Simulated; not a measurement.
An input (PBE, no spin-orbit coupling):

Input:
```yaml
crystal:
  lattice:
    - [0, 3.1514586239, 3.1514586239]
    - [3.1514586239, 0, 3.1514586239]
    - [3.1514586239, 3.1514586239, 0]
  atoms:
    - { symbol: S, position: [0.25, 0.25, 0.25] }
    - { symbol: Ca, position: [0, 0, 0] }
basis: { ecutwfc: 420, ecutrho_ratio: 4, xc_grid: 2, fft_grid_basis: typed }
kpoints: { mp_grid: { grid: [9, 9, 9] } }
hamiltonian:
  xc: pbe
  dispersion: none
  pseudopotentials: { kind: paw }
scf: { occupations: { method: fermi_dirac, width: 0.05 }, convergence: { dr2_threshold: 0.0000000002 } }
output: { forces: true, stress: true }
checkpoint: { write: state.ck, write_every: 1000 }
```

Task: Which set-up lines will the program print for symmetry, k-points, plane waves at Γ and bands?

Result: Space group F-43m (ITA 216) with 24 operations, k-points 35 of 729, 1243 plane waves at Γ, 12 bands.

Swap products start from the parent's structure and symmetry; they can be hypothetical, and stability was not tested.
